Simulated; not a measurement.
The reference is CdSe in the wurtzite structure (space group P6_3mc, No. 186; a = 4.3827 Å, c = 7.1545 Å). Axes: x lies along a and z along c of the hexagonal cell.

Computed with PBE, spin-orbit coupling left out.

Base values:

| Quantity | Value |
|---|---|
| Shortest interatomic distance | 268.2 pm |
| Pressure | 0.00 GPa |

Now apply this change: tensor shear ε_yz = −1.08 % (engineering shear γ = -0.0216), atoms relaxed at fixed cell.

Task: Estimate the effect on the shortest interatomic distance.

Result: The shortest interatomic distance falls by 0.3 pm, from 268.2 pm to 267.9 pm.

Task: Estimate the effect on the energy relative to the base.

Result: The energy grows by 0.5 meV/atom.

Task: Estimate the effect on the pressure.

Result: The pressure (mean of the normal stresses, compression positive) is still 0.00 GPa.

The cells carry an imposed strain or load. Stability against distortions was not tested.
